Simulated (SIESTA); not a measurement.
Band structure of a (001) slab of ZrB2 (cut from a parent of space group no. 191; 6 atoms in the cell).

```
CELL_PARAMETERS angstrom
      3.17000     0.00000     0.00000
     -1.58500     2.74530     0.00000
      0.00000     0.00000    17.29500
ATOMIC_POSITIONS crystal
  Zr 0.00000 0.00000 0.44897
  Zr 0.00000 0.00000 0.65308
  B  0.66667 0.33333 0.34692
  B  0.33333 0.66667 0.34692
  B  0.66667 0.33333 0.55103
  B  0.33333 0.66667 0.55103
```

Method: GGA PBE, numerical atomic orbitals DZP, PseudoDojo PBE standard norm-conserving potentials (rewritten from UPF to PSML) in SIESTA 5.4.2.

Settings: XC.functional = GGA; XC.authors = PBE; potentials = PseudoDojo PBE standard; PAO.BasisSize = DZP; PAO.EnergyShift = 0.01 Ry; MeshCutoff = 400 Ry; kgrid.MonkhorstPack = 10 10 1; OccupationFunction = FD; ElectronicTemperature = 1160.45 K; MaxSCFIterations = 150; SCF.Mixer.Method = Broyden; SCF.Mixer.Weight = 0.1; SCF.Mixer.History = 8; SCF.DM.Tolerance = 1.0E-04.

The starting cell has typed, rounded lattice constants, without a prior relaxation at this level. The slab is cut from that crystal, and its faces are unrelaxed. Spin polarisation is off, though cut faces can carry moments; the slab shows no gap. The two faces of this cut differ, and no dipole correction was used. Values carry the incompleteness of an atom-centred basis.

Levels in eV from the Fermi level, bands 15 to 20:
```tsv
point	15	16	17	18	19	20
Γ	-0.80	-0.09	0.00	0.00	1.31	1.37
M	-2.84	-2.09	-1.64	-0.03	0.81	2.23
K	-2.30	-2.30	0.02	0.02	0.38	0.38
```

Bands cross the Fermi level along this path, so the cell is metallic at this level.

Higher empty bands are left out: an atom-centred basis made for the valence describes them poorly.
